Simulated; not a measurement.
**(InSb)10/(CdSe)8 zinc blende (110) superlattice on CdSe (CdSe held in this type, which need not be the stable form)**

A (110) superlattice of 10 layers of InSb and 8 of CdSe (both in the zinc blende type), in-plane lattice that of CdSe; the cell holds In10Sb10Cd8Se8 (CdSe held in this type, which need not be the stable form).

These are PBE (plane waves to 420 eV, PAW) values and carry that method's errors. Spin–orbit coupling is left out; with elements this heavy it can move edges by tenths of an eV. Its k-point mesh 7×5×1, Fermi–Dirac width 0.01 eV.

- period: 42.31 Å
- in-plane lattice vector: 4.382 Å
- strain of bulk InSb held on this lattice, in plane and along the normal: -6.62 and -6.65 %, then +6.13 %
- PBE gap of the superlattice over the mesh and listed points off it: closed, bands overlapping by 0.1 eV, a closing that PBE's small gaps can cause

```xyz
36
Lattice="4.3817 0.0000 0.0000 0.0000 6.1948 0.0000 0.0000 0.0000 42.3113" Properties=species:S:1:pos:R:3 pbc="T T T"
In     0.0000    -0.1224    -0.0359
Sb     2.1908     1.5767    -0.0917
In     2.1908     2.8686     2.4165
Sb     0.0000     4.5876     2.3940
In     0.0000    -0.2049     4.8641
Sb     2.1908     1.5051     4.9026
In     2.1908     2.8997     7.3782
Sb     0.0000     4.6081     7.3547
In     0.0000    -0.1996     9.8353
Sb     2.1908     1.5087     9.8550
In     2.1908     2.8978    12.3365
Sb     0.0000     4.6061    12.3168
In     0.0000    -0.1977    14.7936
Sb     2.1908     1.5107    14.8171
In     2.1908     2.8925    17.3077
Sb     0.0000     4.6025    17.2692
In     0.0000    -0.2288    19.7553
Sb     2.1908     1.4902    19.7778
In     2.1908     2.9750    22.2077
Sb     0.0000     4.6741    22.2635
Cd     0.0000     0.0931    24.5547
Se     2.1908     1.6587    24.5721
Cd     2.1908     3.2619    26.7549
Se     0.0000     4.7950    26.7821
Cd     0.0000     0.1506    28.9738
Se     2.1908     1.6974    28.9381
Cd     2.1908     3.2422    31.1346
Se     0.0000     4.7912    31.1556
Cd     0.0000     0.1448    33.3485
Se     2.1908     1.6938    33.3275
Cd     2.1908     3.2480    35.5093
Se     0.0000     4.7948    35.5450
Cd     0.0000     0.1645    37.7282
Se     2.1908     1.6976    37.7010
Cd     2.1908     3.1905    39.9284
Se     0.0000     4.7561    39.9110
```
